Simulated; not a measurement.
The reference is an 8-atom supercell of InAgTe₂ in the chalcopyrite structure (space group I-42d, No. 122) at its relaxed geometry.

```
CELL_PARAMETERS angstrom
     -3.28439     3.28439     6.50155
      3.28439    -3.28439     6.50155
      6.56878     0.00000     0.00000
ATOMIC_POSITIONS crystal
  Ag 0.75000 0.75000 0.50000
  Ag 0.00000 0.00000 0.00000
  In 0.25000 0.25000 0.50000
  In 0.50000 0.50000 0.00000
  Te 0.11941 0.63059 0.49441
  Te 0.63059 0.11941 0.50559
  Te 0.37500 0.87500 0.00559
  Te 0.87500 0.37500 0.99441
```

All numbers come from an electronic-structure code, PBE, PAW, cutoff 420 eV, no SOC.

One neutral defect a cell, atoms relaxed at fixed cell.

One change was made to it. Results:

| quantity | base | after |
|---|---|---|
| pressure | 0.0 GPa | 2.4 GPa |
| largest displacement of a host atom from its site in the perfect cell | – | 0.43 Å |

Q: Name the change that was made.
A. Ag interstitial (started 2.66 Å from the nearest host atom)
B. In interstitial (started 2.66 Å from the nearest host atom), unshaken start
C. Li interstitial (started 2.81 Å from the nearest host atom), symmetric start
D. Ag interstitial (started 2.81 Å from the nearest host atom)

A: D, Ag interstitial (started 2.81 Å from the nearest host atom). For comparison, the largest displacement of a host atom from its site in the perfect cell in the other runs: Li interstitial (started 2.81 Å from the nearest host atom), symmetric start gives 0.10 Å; In interstitial (started 2.66 Å from the nearest host atom), unshaken start gives 0.09 Å; Ag interstitial (started 2.66 Å from the nearest host atom) gives 0.16 Å.

The cell is small, so the values are those of an ordered compound at a high defect concentration; dilute-limit values will differ. The mesh was chosen for an insulator and is coarse for the gapless case. The Li interstitial kept its site's symmetry and may sit on a saddle; the In interstitial started unshaken on a site without symmetry; the Ag interstitials started slightly shaken. All final runs are without spin polarisation.
